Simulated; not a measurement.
**Effect of biaxial strain −2.52 %, plane normal [001], relaxed out of plane on Rh**

Take Rh in the fcc (Cu type) structure (space group Fm-3m, No. 225; a = 3.8322 Å; relaxed with 0.1 eV smearing) as the base. Axes: x, y, z lie along the cube axes.

Modification: biaxial strain −2.52 %, plane normal [001], relaxed out of plane (Cartesian); in-plane vectors clamped, the third vector and the atoms free.

Computed with PBE/PAW, no spin-orbit coupling, earlier PAW set. k-mesh 29×29×29 (Γ-centred); smearing 0.1 eV (Fermi–Dirac).

The volume per atom shrinks by 0.394 Å³, from 14.07 Å³ to 13.67 Å³ and the shortest interatomic distance shrinks by 0.129 bohr (5.121 bohr → 4.992 bohr). The energy goes up by 26 meV/atom and the pressure (mean of the normal stresses, compression positive) goes from zero to 8.2 GPa. The band gap remains zero and the out-of-plane strain is +2.29 %. The ratio −ε⊥/ε∥ is 0.91 and the mean in-plane stress (compression positive) comes out as +12.3 GPa.

Final structure (turned so that z lies along the plane normal):

```xyz
1
Lattice="2.6415 0.0000 0.0000 0.0000 2.6415 0.0000 1.3207 -1.3207 1.9599" Properties=species:S:1:pos:R:3 pbc="T T T"
Rh     0.0000     0.0000     0.0000
```

No phonon test of stability was made. The final runs are not spin-polarised.
